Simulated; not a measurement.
Base system: SnSe in the GeS type structure (space group Pnma, No. 62; a = 11.2301 Å, b = 4.1117 Å, c = 4.2372 Å).

It is then changed as follows: every Se is replaced by S, then cell and atoms are relaxed.

Levels (PAW): PBEsol-D3(BJ) (420 eV, no spin-orbit coupling); r2SCAN (500 eV, no SOC).

The geometry is relaxed with PBEsol-D3(BJ).

* **PBEsol-D3(BJ) lowest conduction level above the VBM at special points**: Γ 0.30 eV; Y 0.74 eV; U 0.96 eV; Z 1.18 eV
* **PBEsol-D3(BJ) smallest direct gap**: 0.79 eV
* **PBEsol-D3(BJ) width of the top valence band**: 2.17 eV

Q: How does going to r2SCAN change the lowest conduction level above the VBM at special points, smallest direct gap and width of the top valence band?

A: The lowest conduction level above the VBM at special points goes from Γ 0.30 eV; Y 0.74 eV; U 0.96 eV; Z 1.18 eV to Γ 0.38 eV; Y 0.91 eV; U 1.09 eV; Z 1.32 eV; the smallest direct gap increases by 0.197 eV (0.79 eV → 0.98 eV); the width of the top valence band grows by 0.27 eV, from 2.17 eV to 2.44 eV.

Single points use the geometry relaxed with PBEsol-D3(BJ). Stability against distortions was not tested. The program warned that a D3 coordination switch lies within reach, so dispersion energies are less smooth here. A zero or small gap of SnSe can be the functional's error rather than a property of the material.
